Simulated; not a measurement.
## Cs3Bi with two functionals, biaxial strain +0.16 %, plane normal [001], relaxed out of plane

The reference is Cs3Bi (space group Fm-3m, No. 225; a = 9.511 Å; a model cell, its experimental status unchecked). Axes: x, y, z lie along the cube axes.

(Cell as relaxed with PBE.)

Levels (PAW): PBE (420 eV, spin-orbit coupling left out); r2SCAN (500 eV, no spin-orbit coupling).

Each level relaxes its own structure.

| base | PBE | r2SCAN |
|---|---|---|
| volume per atom | 53.77 Å³ | 51.38 Å³ |
| lattice parameter a | 9.511 Å | 9.368 Å |
| band gap | 0.21 eV | 0.81 eV |

Perturbation: biaxial strain +0.16 %, plane normal [001], relaxed out of plane (Cartesian); in-plane vectors clamped, the third vector and the atoms free.

```json
[
 {"quantity": "energy relative to the base (free energy F)", "PBE": "0.0 meV/atom", "r2SCAN": "(withheld)"},
 {"quantity": "band gap", "PBE": "0.21 eV", "r2SCAN": "(withheld)"},
 {"quantity": "volume per atom", "PBE": "53.81 Å³", "r2SCAN": "(withheld)"}
]
```

Task: Predict the r2SCAN column.

Result: 
- energy relative to the base (free energy F), r2SCAN: 0.0 meV/atom
- band gap, r2SCAN: 0.80 eV
- volume per atom, r2SCAN: 51.43 Å³

PBE's band gap lies 0.59 eV below r2SCAN's; PBE's volume per atom lies 2.38 Å³ above r2SCAN's (4.6 %); the two agree on the energy relative to the base. Neither level is exact; r2SCAN is the comparison here, not a measurement.

Spin-orbit coupling, missing from the scalar runs, can matter with Bi. Semilocal Kohn–Sham gaps tend to fall short of experiment. Whether these cells are dynamically stable was not tested.
